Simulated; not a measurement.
Starting structure for a constructed model of the (111) surface of silicon, (√3x√3)R30° Sb adatom at T4 (bottom of the slab: 3 F on 3 bottom sites).

```
CELL_PARAMETERS angstrom
      5.80181     3.34968     0.00000
     -5.80181     3.34968     0.00000
      0.00000     0.00000    30.00000
ATOMIC_POSITIONS crystal
  Si 0.00000 0.00000 0.32676
  Si 0.33333 0.66667 0.32676
  Si 0.66667 0.33333 0.32676
  Si 0.00000 0.66667 0.35308
  Si 0.33333 0.33333 0.35308
  Si 0.66667 0.00000 0.35308
  Si 0.00000 0.66667 0.43203
  Si 0.33333 0.33333 0.43203
  Si 0.66667 0.00000 0.43203
  Si 0.00000 0.33333 0.45835
  Si 0.33333 0.00000 0.45835
  Si 0.66667 0.66667 0.45835
  Si 0.00000 0.33333 0.53730
  Si 0.33333 0.00000 0.53730
  Si 0.66667 0.66667 0.53730
  Si 0.00000 0.00000 0.56362
  Si 0.33333 0.66667 0.56362
  Si 0.66667 0.33333 0.56362
  Si 0.00000 0.00000 0.64257
  Si 0.33333 0.66667 0.64257
  Si 0.66667 0.33333 0.64257
  Si 0.00000 0.66667 0.66889
  Si 0.33333 0.33333 0.66889
  Si 0.66667 0.00000 0.66889
  F  0.00000 0.00000 0.27076
  F  0.33333 0.66667 0.27076
  F  0.66667 0.33333 0.27076
  Sb 0.00000 0.00000 0.72924
```

Computed with PBE (plane waves to 420 eV, PAW).

Slab: 28 atoms, 13.8 Å thick at the start with caps and adatoms (thin: gaps and levels are the slab's own); k 5x5x1, smearing 0.025 eV, dipole-corrected; 6 atoms held, the rest relaxed; start symmetry kept, larger cells not searched; no spin, no spin-orbit, no U. Held atoms (counted from 1): 1, 2, 3, 4, 5, 6.

### Question
Which atoms move most when this structure relaxes, how far, and what energy is gained?

### Answer
the energy falls by 1.33 eV. In PBE it is, or lies within 0.01 eV a 1x1 cell of, the lowest of the 2 structures of its composition computed so far; subsurface sites and larger cells were not tried. Moves over a fifth of the largest (Å, atoms counted from 1):

```tsv
atom	Δx	Δy	Δz
Si19	0.00	0.00	-0.45
Si16	0.00	0.00	-0.34
Si22	-0.21	0.12	0.00
Si23	0.00	-0.24	0.00
Si24	0.21	0.12	0.00
Si20	0.00	0.00	0.23
Si21	0.00	0.00	0.23
Si17	0.00	0.00	0.14
Si18	0.00	0.00	0.14
```

Path of the relaxation:

```tsv
step	E − E_final (eV)	largest force component (eV/Å)
1	1.325	3.173
2	0.499	1.068
3	0.027	0.542
4	0.001	0.086
5	0.000	0.063
6	0.000	0.015
```
